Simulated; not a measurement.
# Pressure series in PbI2

Consider PbI$_{2}$ in the CdI2 type structure (space group P-3m1, No. 164; a = 4.560 Å, c = 7.054 Å).

Cell and atoms are relaxed at each pressure.

All numbers come from Kohn–Sham DFT with the r2SCAN+rVV10 functional, run with PAW and 500 eV plane waves, no spin-orbit coupling.

Notes on the quantities. enthalpy: H = E + PV relative to the base's energy.

```
case                   enthalpy  band gap  shortest interatomic distance
----------------  -------------  --------  -----------------------------
base                          –   2.58 eV                        3.236 Å
pressure 1.8 GPa  +0.45 eV/atom   2.41 eV                        3.194 Å
pressure 4.2 GPa  +1.01 eV/atom   2.29 eV                        3.151 Å
pressure 9 GPa    +2.03 eV/atom   1.29 eV                        3.092 Å
pressure 18 GPa   +3.73 eV/atom      zero                        3.023 Å
pressure 30 GPa   +5.72 eV/atom      zero                        2.970 Å
pressure 45 GPa   +7.91 eV/atom      zero                        2.971 Å
pressure 60 GPa   +9.88 eV/atom      zero                        2.949 Å
```

A case with no gap was solved on a k-mesh chosen for an insulator, which is coarse for it. From pressure 30 GPa on, the axis ratios lie over 15 % from the base's, so the cell there is far from its starting form. With I and Pb present, leaving out spin-orbit coupling can change the band edges. Load acts through the strain it causes; cell and atoms are relaxed under it. Stability against distortions was not tested. Competing high-pressure phases were not computed. All final runs are without spin polarisation. The zero or small gap of PbI2 under pressure 18 GPa can change with the level of theory.
